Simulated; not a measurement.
Start from CeO2 in the fluorite structure (space group Fm-3m, No. 225).

```xyz
3
Lattice="0.0000 2.7321 2.7321 2.7321 0.0000 2.7321 2.7321 2.7321 0.0000" Properties=species:S:1:pos:R:3 pbc="T T T"
Ce     0.0000     0.0000     0.0000
O      1.3661     1.3661     1.3661
O      4.0982     4.0982     4.0982
```

Cartesian axes are those of the cell as printed.

Computed with PBE (PAW, without spin-orbit coupling).

Before the change:

- Shortest interatomic distance = 2.366 Å

Now apply this change: a pure shear with ε_yz = ε_zy = 0.0204; the atoms relax in the strained cell.

Problem. What happens to the stress, energy relative to the base and shortest interatomic distance?

Solution. The stress (xx, yy, zz, yz, xz, xy; compression positive) comes out as (0.13, 0.37, 0.37, -2.01, 0.00, 0.00) GPa; the energy grows by 3.5 meV/atom; the shortest interatomic distance decreases by 0.030 Å, from 2.366 Å to 2.336 Å.

Whether these cells are dynamically stable was not tested. Seeded moments were not kept for the base. The final runs are not spin-polarised.
